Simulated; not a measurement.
A 65-atom cell of C vacancy + 2 H in diamond, charge +1, off equilibrium (a step of a relaxation). These are PBE, PAW (plane waves to 420 eV) values and carry that method's errors. 2×2×2 shifted k-points, spin-polarised from a moment of 1 μB. The relaxation began from the geometry relaxed at the charge before, with small random moves. Other starts of this defect can end lower.

```
65
Lattice="7.143 0.000 0.000 0.000 7.143 0.000 0.000 0.000 7.143" Properties=species:S:1:pos:R:3 pbc="T T T"
C      0.015     1.827     1.838
C      0.970     0.989     0.981
C      0.904     2.704     2.704
C      1.798     0.002     1.797
C      1.795     1.790     0.039
C      2.687     0.890     2.706
C      2.691     2.683     0.910
C      0.011     0.003     3.576
C      0.010     1.769     5.379
C      0.892     0.888     4.469
C      0.899     2.668     6.271
C      1.812    -0.012     5.343
C      1.795     1.774     3.595
C      2.686     0.879     6.251
C      2.682     2.671     4.473
C      0.011     3.563     0.020
C      0.021     5.370     1.775
C      0.894     4.453     0.883
C      0.888     6.251     2.667
C      1.796     3.571     1.802
C      1.797     5.332    -0.030
C      2.681     4.467     2.681
C      2.679     6.265     0.887
C      0.017     3.573     3.577
C      0.022     5.314     5.319
C      0.899     4.450     4.442
C      0.960     6.136     6.173
C      1.802     3.559     5.361
C      1.792     5.360     3.563
C      2.683     4.451     6.252
C      2.682     6.248     4.448
C      3.572    -0.013    -0.002
C      3.580     1.793     1.786
C      4.465     0.892     0.904
C      4.466     2.677     2.685
C      5.355     0.018     1.780
C      5.362     1.783     0.014
C      6.260     0.916     2.680
C      6.271     2.683     0.908
C      3.576    -0.004     3.575
C      3.561     1.781     5.371
C      4.459     0.898     4.460
C      4.450     2.699     6.254
C      5.355     0.002     5.370
C      5.361     1.773     3.569
C      6.110     0.996     6.136
C      6.247     2.693     4.469
C      3.595     3.569     0.005
C      3.566     5.352     1.781
C      4.451     4.453     0.894
C      4.462     6.242     2.697
C      5.370     3.575     1.803
C      5.370     5.359     0.014
C      6.240     4.451     2.688
C      6.108     6.140     0.992
C      3.581     3.570     3.576
C      3.583     5.353     5.368
C      4.470     4.467     4.472
C      4.443     6.264     6.254
C      5.372     3.577     5.365
C      5.358     5.367     3.583
C      6.256     4.458     6.250
C      6.268     6.238     4.462
H      0.215     0.435     0.465
H      0.229    -0.446    -0.452
```

Problem. Which atoms (counted from 1) feel the largest forces, and how much energy is released by the end of this relaxation?

Solution. 
```tsv
atom	Fx	Fy	Fz	size (eV/Å)
C2	-0.97	-0.21	1.07	1.46
C5	0.56	0.21	-1.22	1.36
C27	-0.06	0.48	-1.24	1.33
C53	-0.49	0.18	-1.20	1.31
C55	0.70	0.11	1.05	1.27
C21	0.12	0.14	1.19	1.20
```
Relaxation lowers the energy by 0.28 eV.
